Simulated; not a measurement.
1T (CdI2-type) MgBr2

These are PBE0 (plane waves, PAW) values and carry that method's errors.

Run with plane-wave cutoff 500 eV, 6×6×4 k mesh (along the axes of the cell as run), gaussian smearing 0.02 eV, scalar-relativistic PAW data made under PBE.

Cell (relaxed with r²SCAN):

```cif
data_Br2Mg
_chemical_formula_sum 'Mg1 Br2'
_space_group_name_H-M_alt 'P-3m1'
_space_group_IT_number 164
_space_group_name_Hall '-P 3 2"'
_cell_length_a 3.85128
_cell_length_b 3.85128
_cell_length_c 6.52411
_cell_angle_alpha 90.000
_cell_angle_beta 90.000
_cell_angle_gamma 120.000
loop_
_atom_site_label
_atom_site_type_symbol
_atom_site_symmetry_multiplicity
_atom_site_Wyckoff_symbol
_atom_site_fract_x
_atom_site_fract_y
_atom_site_fract_z
_atom_site_occupancy
Mg1 Mg 1 a 0.00000 0.00000 0.00000 1
Br1 Br 2 d 0.33333 0.66667 0.22941 1
```

```
Item                           Result
--------  ---------------------------
band gap  6.37 eV (on the SCF k mesh)
```

Note: the cell comes from a level without a dispersion term, which matters for the spacing of layers, chains or molecules; cell and atoms aren't relaxed at this level (largest force component 0.06 eV/Å); the cell has widely spaced layers and the level no dispersion term, so their spacing and the moduli can rest on weak binding.

Spin–orbit coupling is not included.

Static lattice: no zero-point or thermal effects.
